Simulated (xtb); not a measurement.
xtb 6.7.1, GFN2-xTB: V(NH)(NMe2)2(Me) (C[N](C)[V]([CH3])(=[NH])[N](C)C), 25 atoms. The geometry is a generated start, not checked to be a minimum at this level.

```yaml
run_flags: --grad
method: GFN2-xTB
"--acc": 1 (default)
"--etemp (K)": 300 (default)
basis_functions: 58
valence_electrons: 56
```

```xyz
25

V     -0.1938    -0.3061    -0.4122
N     -0.5761    -1.0384    -1.7735
H     -0.8382    -1.5682    -2.6038
N      1.3879    -0.8429     0.1133
C      2.1052    -0.1071     1.1113
C      2.1557    -1.9655    -0.3474
H      2.3052    -0.7289     2.0006
H      3.0837     0.2371     0.7321
H      1.5435     0.7744     1.4287
H      3.1161    -1.6396    -0.7805
H      2.3843    -2.6499     0.4844
H      1.5878    -2.5078    -1.1030
N     -0.9921     1.2500    -0.4140
C     -1.7360     1.9259    -1.4410
C     -0.8605     2.0754     0.7494
H     -2.7605     2.1414    -1.1038
H     -1.2634     2.8864    -1.7049
H     -1.7830     1.2948    -2.3292
H     -0.2069     2.9487     0.5682
H     -1.8414     2.4707     1.0613
H     -0.4601     1.5039     1.5909
C     -1.3778    -1.3924     0.8497
H     -1.1881    -2.4664     0.7823
H     -2.4427    -1.2247     0.6683
H     -1.1488    -1.0709     1.8728
```

Charge 0 and multiplicity 1 are set for this test and not shown to be the ground state.

One run each on 1 thread. Values of broydamp tried: 0.02, 0.05, 0.1, 0.2, 0.4 (default), 0.6, 0.8, 1.

How does the count of SCC iterations change with broydamp, and where is it least?

Fewest SCC iterations, within one of each other: 0.1 with 18, 0.2 with 19, 0.4 (default) with 19, 0.6 with 19. The count rises to 34 at 0.02. All converge to one solution.

| broydamp | SCC iterations | end |
|---|---|---|
| 0.02 | 34 | same solution |
| 0.05 | 25 | same solution |
| 0.1 | 18 | same solution |
| 0.2 | 19 | same solution |
| 0.4 (default) | 19 | same solution |
| 0.6 | 19 | same solution |
| 0.8 | 22 | same solution |
| 1 | 23 | same solution |
